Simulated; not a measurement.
A 96-atom cell of Mo on the Si site in 2H silicon carbide, charge +1, off equilibrium (a step of a relaxation). Level of theory: PBE, PAW (plane waves to 420 eV). 2×2×2 shifted k-points, spin-polarised from a moment of 1 μB. The relaxation began from the geometry relaxed at the charge before, with small random moves. Other starts of this defect can end lower.

```
96
Lattice="9.277 0.000 0.000 0.000 10.712 0.000 0.000 0.000 10.148" Properties=species:S:1:pos:R:3 pbc="T T T"
Mo    -0.009     1.769    -0.008
Si     0.002     3.622     2.590
Si     1.565     0.841     2.570
Si     1.584     4.532     0.000
C      0.022     1.811     1.921
C     -0.001     3.577     4.451
C      1.545     0.895     4.452
C      1.515     4.461     1.903
Si    -0.006     1.790     5.066
Si     0.024     3.572     7.556
Si     1.588     0.856     7.561
Si     1.557     4.471     5.072
C     -0.037     1.798     6.995
C     -0.033     3.670     9.485
C      1.615     0.859     9.531
C      1.544     4.469     6.982
Si    -0.005     7.137     0.016
Si    -0.006     8.915     2.548
Si     1.546     6.260     2.546
Si     1.566     9.736     0.044
C     -0.001     7.144     1.910
C     -0.003     8.923     4.446
C      1.546     6.247     4.448
C      1.581     9.817     1.914
Si    -0.007     7.134     5.080
Si     0.000     8.916     7.607
Si     1.550     6.260     7.610
Si     1.541     9.809     5.070
C      0.000     7.138     6.984
C     -0.027     8.930     9.547
C      1.549     6.255     9.519
C      1.543     9.813     6.978
Si     3.161     1.825     0.009
Si     3.091     3.577     2.557
Si     4.639     0.885     2.551
Si     4.636     4.471     0.014
C      3.107     1.812     1.891
C      3.094     3.571     4.455
C      4.635     0.888     4.455
C      4.632     4.467     1.917
Si     3.095     1.796     5.071
Si     3.092     3.580     7.613
Si     4.639     0.890     7.606
Si     4.639     4.466     5.080
C      3.094     1.789     6.988
C      3.082     3.572     9.486
C      4.640     0.887     9.518
C      4.635     4.461     6.982
Si     3.095     7.137     0.015
Si     3.099     8.921     2.547
Si     4.640     6.250     2.549
Si     4.637     9.809     0.012
C      3.093     7.135     1.912
C      3.092     8.924     4.456
C      4.630     6.250     4.449
C      4.639     9.818     1.917
Si     3.097     7.140     5.083
Si     3.099     8.917     7.611
Si     4.639     6.247     7.612
Si     4.638     9.820     5.084
C      3.092     7.141     6.991
C      3.098     8.925     9.520
C      4.639     6.252     9.522
C      4.633     9.815     6.990
Si     6.167     1.789     0.011
Si     6.171     3.578     2.550
Si     7.684     0.900     2.552
Si     7.704     4.531     0.011
C      6.185     1.780     1.948
C      6.180     3.576     4.455
C      7.727     0.896     4.448
C      7.692     4.471     1.894
Si     6.178     1.791     5.070
Si     6.178     3.576     7.614
Si     7.722     0.847     7.564
Si     7.715     4.467     5.071
C      6.172     1.793     6.979
C      6.185     3.607     9.513
C      7.633     0.875     9.487
C      7.725     4.471     6.984
Si     6.173     7.136     0.007
Si     6.168     8.915     2.554
Si     7.720     6.265     2.549
Si     7.732     9.747     0.051
C      6.173     7.143     1.914
C      6.175     8.925     4.448
C      7.727     6.246     4.449
C      7.724     9.823     1.948
Si     6.173     7.142     5.081
Si     6.175     8.917     7.615
Si     7.728     6.253     7.611
Si     7.725     9.802     5.071
C      6.184     7.141     6.984
C      6.167     8.922     9.518
C      7.719     6.264     9.521
C      7.725     9.812     6.988
```

**Question.** Which atoms (counted from 1) feel the largest forces, and how much energy is released by the end of this relaxation?

**Answer.** 
| atom | Fx | Fy | Fz | size (eV/Å) |
|---|---|---|---|---|
| C5 | -0.37 | -0.43 | 2.07 | 2.15 |
| Mo1 | 0.13 | 0.70 | -1.43 | 1.60 |
| Si4 | -0.69 | -1.38 | 0.17 | 1.56 |
| Si11 | -0.90 | 0.81 | 0.79 | 1.45 |
| Si3 | 0.32 | 1.21 | -0.63 | 1.40 |
Relaxation lowers the energy by 0.62 eV.
